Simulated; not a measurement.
TiO2 (P4_2/mnm), the program with PBEsol, rigid bands: N_c = 1.13e20 cm⁻³ at 300 K and an electron conductivity mass of 1.08 mₑ along y (a = (4.59, 0.00, 0.00) Å; b = (0.00, 4.59, 0.00) Å; c = (0.00, 0.00, 2.94) Å).

For 1e16 electrons per cm³ at 300 K, place the Fermi level, estimate the Seebeck coefficient of a parabolic band with constant τ, and give mobility and conductivity for τ = 20 fs.

The level lies k_BT ln(N_c/n) = 0.241 eV below the conduction-band minimum. S ≈ −(k_B/e)[ln(N_c/n) + 5/2] = -1020 μV/K, against -1111 μV/K from the full bands (mean over directions). μ = eτ/m = 32.6 cm²/(V·s) and σ = neμ = 0.0522 S/cm. τ is assumed, not computed.

Band transport and this doping are assumed; polarons and phonon drag are left out. Spin-orbit coupling is left out.
